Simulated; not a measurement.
Base system: Be$_{2}$C (space group Fm-3m, No. 225).

```
CELL_PARAMETERS angstrom
      0.00000     2.16425     2.16425
      2.16425     0.00000     2.16425
      2.16425     2.16425     0.00000
ATOMIC_POSITIONS crystal
  Be 0.25000 0.25000 0.25000
  Be 0.75000 0.75000 0.75000
  C  0.00000 0.00000 0.00000
```

Cartesian axes are those of the cell as printed.

Calculations: DFT with PBE, PAW potentials and a 420 eV plane-wave cutoff, no spin-orbit coupling.

Perturbation: the cell is scaled by 1.0100 in all directions; the atoms relax in the strained cell.

### Question
Predict the stress tensor and what it implies for the stiffness.

### Answer
Stress of the strained cell less that of the base (GPa, compression positive):
```
  -5.72    0.00    0.00
   0.00   -5.72    0.00
   0.00    0.00   -5.72
```

Then B = −ΔP/(ΔV/V₀) with ΔV/V₀ = 0.0303 gives secant stiffness values (nonlinear terms included at this strain): B ≈ 189 GPa.

No phonon test of stability was made.
